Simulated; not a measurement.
Base system: MgO in the rock salt structure (space group Fm-3m, No. 225; a = 4.254 Å). Axes: x, y, z lie along the cube axes.

Calculations: PBE (PAW, no spin-orbit coupling).

Base values:

| Item | Value |
|---|---|
| Electron mass | 0.34 mₑ (at Γ) |
| Gap character | direct at Γ |

Perturbation: the cell is stretched by 1.50 % along z with no lateral relaxation, atoms relaxed at fixed cell.

Question: Estimate the effect on the electron mass.

Answer: The electron mass becomes 0.33 mₑ (at Γ) (base: 0.34 mₑ (at Γ)).

Question: Predict the new gap character.

Answer: The gap character stays direct at Γ.

Question: How does this affect the hole mass?

Answer: The hole mass amounts to 0.37 mₑ along z, 2.2 mₑ across (at Γ).

The cells carry an imposed strain or load. Effective masses come from finite differences of ±0.01 Å⁻¹. No phonon test of stability was made. Labels are those of the standard path for the cell's own space group.
